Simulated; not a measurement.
The reference is ZnSnP$_{2}$ in the chalcopyrite structure (space group I-42d, No. 122; a = 5.6217 Å, c = 11.2815 Å). Axes: x, y, z lie along a, b, c of the conventional cell.

Computed with PBEsol (plane waves to 420 eV, PAW, without spin-orbit coupling).

Base values:

```
Quantity                           Result
-----------------------------  ----------
Shortest interatomic distance  4.460 bohr
```

Now apply this change: uniaxial strain ε_zz = −0.45 %, all other strain components held at zero; the atoms relax in the strained cell.

Q: What happens to the shortest interatomic distance?

A: The shortest interatomic distance shrinks by 0.007 bohr, from 4.460 bohr to 4.453 bohr.

Q: Estimate the effect on the stress.

A: The stress (xx, yy, zz, yz, xz, xy; compression positive) amounts to (0.25, 0.25, 0.50, 0.00, 0.00, 0.00) GPa.

No phonon test of stability was made.

The program is an electronic-structure code.
